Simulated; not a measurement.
The reference is a 9-atom supercell of HfO$_{2}$ in the fluorite structure (space group Fm-3m, No. 225; a = 5.045 Å) at its relaxed geometry.

All numbers come from PBEsol/PAW, spin-orbit coupling left out, earlier PAW set.

For the base:

The pressure is 0.0 GPa.

Perturbation: one Li atom is added in an open site, starting 1.95 Å from the nearest host atom, atoms relaxed at fixed cell, starting from a slightly rattled geometry.

### Question
What does the calculation give for the pressure, largest displacement of a host atom from its site in the perfect cell and final site of the added atom after the change?

### Answer
The pressure goes from zero to 13.1 GPa; the largest displacement of a host atom from its site in the perfect cell amounts to 0.31 Å; the final site of the added atom amounts to 8 O at 2.02–2.28 Å (cubic).

The cell is small, so the values are those of an ordered compound at a high defect concentration; dilute-limit values will differ. A case with no gap was solved on a k-mesh chosen for an insulator, which is coarse for it. Seeded moments were not kept for Li interstitial (started 1.95 Å from the nearest host atom). The defect cell is spin-polarised and ends with 0.0 μB. This is not the structure that HfO2 has at room temperature and ambient pressure.
